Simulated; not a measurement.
Reference: BN (F-43m), r2SCAN, rigid bands (plane waves, PAW, scalar-relativistic); axes and stresses refer to this cell.

```xyz
2
Lattice="0.0000 1.8028 1.8028 1.8028 0.0000 1.8028 1.8028 1.8028 0.0000" Properties=species:S:1:pos:R:3 pbc="T T T"
B      0.0000     0.0000     0.0000
N      0.9014     0.9014     0.9014
```

The band gap comes out as 5.01 eV, the Seebeck coefficient, p-type 1e19 cm⁻³ is 395 μV/K and the Seebeck coefficient, n-type 1e19 cm⁻³ comes out as -281 μV/K.

| Change | band gap | Seebeck coefficient, p-type 1e19 cm⁻³ | Seebeck coefficient, n-type 1e19 cm⁻³ |
|---|---|---|---|
| biaxial stress in (111) of -9 GPa (compression positive) | 4.95 eV | 381 μV/K | -282 μV/K |
| biaxial stress in (111) of 9 GPa (compression positive) | 5.00 eV | ___ | ___ |
| hydrostatic pressure of -18 GPa (compression positive) | ___ | 396 μV/K | -284 μV/K |
| hydrostatic pressure of -9 GPa (compression positive) | ___ | 395 μV/K | -282 μV/K |
| uniaxial stress along [001] of -63 GPa (compression positive) | 4.07 eV | 360 μV/K | -250 μV/K |
| uniaxial stress along [001] of 45 GPa (compression positive) | 3.65 eV | 219 μV/K | -191 μV/K |

**Question.** Fill in the missing entries.

**Answer.** 
- biaxial stress in (111) of 9 GPa (compression positive), Seebeck coefficient, p-type 1e19 cm⁻³: 378 μV/K
- biaxial stress in (111) of 9 GPa (compression positive), Seebeck coefficient, n-type 1e19 cm⁻³: -281 μV/K
- hydrostatic pressure of -18 GPa (compression positive), band gap: 4.94 eV
- hydrostatic pressure of -9 GPa (compression positive), band gap: 4.98 eV

Seebeck coefficients are for the stated density at 300 K, with one relaxation time for all states and whether or not that doping can be reached. Spin-orbit coupling is left out unless a row names it. Stresses and pressures are the targets of the relaxation.  The structure type is held under load, also where the real crystal would transform.
